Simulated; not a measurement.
## ZnS (R3m, No. 160, 36 atoms in the primitive cell, 108 in the hexagonal cell whose c axis is given; start mp-1198139; a measured phase of this formula has another space group): c axis length by level of theory

No measured value is used here.

| level (code) | value (Å) |
|---|---|
| LDA | 165.276 |
| PBE | 169.825 |
| PBEsol | 167.131 |
| r²SCAN+rVV10 | … |

Task: Some entries are withheld; supply them.

Result: 
- r²SCAN+rVV10, value (Å): 167.526

PBE: the relaxation could not lower the start's symmetry, so the cell can be a saddle point above a distorted one. Cutoffs differ between the levels. The program's density-functional and Hartree–Fock values are scalar-relativistic unless marked +SOC, with PAW data made under PBE.

A start named mp-… is a Materials Project structure, which need not be a measured phase.
